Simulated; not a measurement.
# Point defect Ta on the W site (Ta_W) in monolayer 1H WS2

All values below come from PBE, PAW (plane waves to 420 eV). Set-up: 48-site cell; 3×3×1 Γ-centred k-points; start: the W site; no spin–orbit coupling; energies good to tenths of an eV.

Neighbours after relaxation, in Å: of the Ta atom: S 2.46, S 2.46, S 2.46, S 2.46, S 2.46, S 2.46.

Formation energies E_f are those of the neutral cell. Chemical conditions: S-rich (Δμ(W) = -2.52 eV, Δμ(Ta) = -3.31 eV, bounded by TaS3 (P2_1/m); only phases computed here count, gases as isolated molecules at 0 K); W-rich (Δμ(W) = 0.00 eV, Δμ(Ta) = -0.70 eV, bounded by TaS2 (R3m); only phases computed here count, gases as isolated molecules at 0 K). Reference phases: Ta: bcc Ta, W: bcc W.

```json
[
 {"charge": "0†", "moment (μB)": "fractional", "largest move off a lattice site (Å)": "0.04", "E_f, S-rich (eV)": "0.35", "E_f, W-rich (eV)": "0.25"}
]
```

† Not settled in this cell, so no level is given: charge 0: fractional moment, a level filled in part.

Starting moments that weren't kept: charge 0 began with 1 μB and ended with 0.5.

All states together cost very roughly 90 core-minutes.
